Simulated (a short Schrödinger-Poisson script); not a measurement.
System: symmetric double-gate stack, ZrO2 on p-type Si(100), at 300 K.

```tsv
layer	material	thickness (nm)	Na (cm⁻³)
1	ZrO2	9	-
2	Si	3	9e17
3	ZrO2	9	-
```

The device is made up for the run: typed textbook-type constants, with dimensions and the other settings drawn at random. ZrO2: permittivity 25, conduction-band edge (eV) 1.45, gap (eV) 5.7, electron mass (mₑ) 0.3. Si: permittivity 11.7, conduction-band edge (eV) 0, gap (eV) 1.124, Nv at 300 K (cm⁻³) 3.1e19.

Channel valleys (confinement mass, in-plane density-of-states mass, number): Δ2 0.916, 0.19, 2; Δ4 0.19, 0.417, 4. At the gates, both at one voltage, the conduction-band edge of layer 1 lies 1.93 eV − eVg above the Fermi level of the channel. Gaps are held at their typed values at every temperature. Mesh 0.03 nm at interfaces.

Solved with a short Schrödinger-Poisson script written for these runs: 1D Poisson equation in equilibrium, electrons classical, Fermi-Dirac, parabolic valleys, classical holes, full ionisation, no traps, pinning or gate leakage.

The same stack at other levels of the model or other numerical settings:

```csv
run,sheet density of all electrons at Vg = 1.2 V (cm⁻²),sheet density of all electrons at Vg = 0.6 V (cm⁻²),capacitance of both gates at Vg = 1.2 V (μF/cm²),gate voltage at 1e11 electrons/cm² (V),rough cost against the base
base,1.88e13,3.54e12,4.26,0.38,about 1
"electrons treated as classical, Boltzmann",1.98e13,3.64e12,4.56,0.38,0.3
"electrons treated as quantum, Hartree",1.49e13,1.97e12,3.70,0.44,3
mesh six times as coarse,1.85e13,3.48e12,4.19,0.38,0.4
```

The classical rows ignore confinement, and Boltzmann statistics overrate the density once the band edge passes the Fermi level.
